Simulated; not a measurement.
## Monolayer 1H WTe2 (a metastable form) under +6 % biaxial strain

Calculation: HSE06, at the PBE geometry (plane waves to 420 eV, PAW).

Model: 3-atom slab, 6x6x1 mesh, Fermi-Dirac 0.025 eV, dipole correction, single point; on the structure that PBE left under its start's symmetry; no spin, no spin-orbit, no U.

```yaml
gap_of_the_slab_on_its_k_mesh: 0.92 eV
highest_filled_level_below_the_top_vacuum_level: 5.25 eV
cost: very roughly 2.8 core-minutes
```
